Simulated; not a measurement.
The reference is AlCr2 (space group I4/mmm, No. 139; a = 2.922 Å, c = 8.578 Å; not spin-polarised; a cell from a computed database, its experimental status unchecked; relaxed with 0.1 eV smearing).

Computed with PBEsol/PAW, spin-orbit coupling left out.

For the base:

- Pressure: 0.0 GPa

Now apply this change: every lattice vector is shortened by 5.14 %, atoms relaxed at fixed cell.

What does the calculation give for the largest internal atomic displacement, energy relative to the base and pressure after the change?

The largest internal atomic displacement is 0.024 Å; the energy rises by 0.214 eV/atom; the pressure (mean of the normal stresses, compression positive) goes from zero to 43.8 GPa.

The cells carry an imposed strain or load. Stability against distortions was not tested. Starting moments died away, wholly or in part, for the base; another magnetic solution may exist. The final runs are not spin-polarised.
